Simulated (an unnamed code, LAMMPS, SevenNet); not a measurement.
**Equilibrium lattice constant a of antifluorite K₂O: levels of theory against measurement**

Reference value: 6.440 Å (measured, temperature not stated, not corrected to a static lattice; as tabulated in Syrotyuk et al. (2015), arXiv:1510.06546).

### Question
What do ionic model bush1994, SevenNet-l3i5, LDA, PBE, r²SCAN give, and how far is each from the reference?

### Answer

```json
[
 {"level (code)": "ionic model bush1994 (shell model, LAMMPS)", "value (Å)": "6.436", "difference (%)": "-0.06"},
 {"level (code)": "SevenNet-l3i5", "value (Å)": "6.483", "difference (%)": "+0.67"},
 {"level (code)": "LDA (unnamed code)", "value (Å)": "6.182", "difference (%)": "-4.01"},
 {"level (code)": "PBE (unnamed code)", "value (Å)": "6.478", "difference (%)": "+0.59"},
 {"level (code)": "r²SCAN (unnamed code)", "value (Å)": "6.364", "difference (%)": "-1.18"}
]
```

The reference's temperature isn't stated, so close values are not ranked against it. Off by more than 1.25 %, or 1.75 % on the side where a correction would as a rule narrow the miss (bounds picked here): LDA (-4.01 %).

The reference isn't brought to a static lattice, while the calculations are for one, so the differences are not the levels' errors alone. A static lattice is as a rule a little smaller than the measured one.  Cutoffs differ between the levels. The unnamed code's density-functional and Hartree–Fock values are scalar-relativistic unless marked +SOC, with PAW data made under PBE.

Empirical potentials (ionic model bush1994) are fitted to chosen data: where that held the value shown, agreement is built in, and what lay outside the fit can be far off. Machine-learned potentials (SevenNet-l3i5) are trained on DFT data: a solid inside that data is no test of them.

Differences are worked out from the printed values.

The unnamed code is a first-principles code.
